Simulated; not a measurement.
free sheet of monolayer GaSe: Ga18Se18, 4 atomic planes, area 113 Å², cell height 17.8 Å with vacuum; both faces free, started from the relaxed sheet, in-plane cell fixed at 1.000 times the relaxed lattice. Computed with PBE, large-core Se (plane waves, PAW). Mean temperature 292 K, 5.2 ps sampled after 2.5 ps of Langevin dynamics; k-points: 2x2x1 mesh shifted by half a step in the plane; no spin polarisation or spin-orbit coupling.

```tsv
plane (from the bottom)	atoms	start height (Å)	mean height (Å)	spread of site heights (Å)	rms motion, normal (Å)	rms motion, in plane (Å)	in-plane shift from the start (Å)	coordination
1	Se9	-2.41	-2.41	0.00	0.11	0.09	0.00	3.0
2	Ga9	-1.23	-1.24	0.00	0.08	0.10	0.00	4.0
3	Ga9	1.23	1.24	0.00	0.08	0.10	0.00	4.0
4	Se9	2.41	2.41	0.00	0.11	0.09	0.00	3.0
```

* **outer plane spacing**: 1.18 Å against 1.17 Å at the start (+0 %)
* **normal motion of the outer planes over that of the middle**: 1.3
* **in-plane diffusion**: none seen within 5.2 ps
* **coordination in the top plane**: 3-fold 100 %
* **mean vibrational (phonon) frequency**: 4.6 THz

A denser in-plane k-mesh moves the forces of one frame by 0.00 eV/Å rms. Bonds are counted up to Ga-Ga 3.09 Å, Ga-Se 3.12 Å; heights count from the centre of mass.
